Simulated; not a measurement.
**A computed series for BN: response to strain**

The reference is BN in the zinc blende structure (space group F-43m, No. 216; a = 3.606 Å). Axes: x, y, z lie along the cube axes.

Strains are applied to the cell and any free atomic positions relax; under biaxial strain the out-of-plane vector relaxes too.

Calculations: PBEsol, PAW, 420 eV (scalar-relativistic without spin-orbit coupling).

Candidates:
(a) biaxial strain +0.50 %, plane normal [001], relaxed out of plane
(b) biaxial strain +1.00 %, plane normal [001], relaxed out of plane
(c) biaxial strain −2.50 %, plane normal [001], relaxed out of plane
(d) biaxial strain −2.00 %, plane normal [001], relaxed out of plane
(e) biaxial strain −1.00 %, plane normal [001], relaxed out of plane

Notes on the quantities. in-plane stress: mean in-plane stress (compression positive).

Problem. Order them by in-plane stress, highest first.

Solution. (c) biaxial strain −2.50 %, plane normal [001], relaxed out of plane (+24.4 GPa), (d) biaxial strain −2.00 %, plane normal [001], relaxed out of plane (+19.2 GPa), (e) biaxial strain −1.00 %, plane normal [001], relaxed out of plane (+9.2 GPa), (a) biaxial strain +0.50 %, plane normal [001], relaxed out of plane (-4.4 GPa), (b) biaxial strain +1.00 %, plane normal [001], relaxed out of plane (-8.6 GPa)

Stability against distortions was not tested.
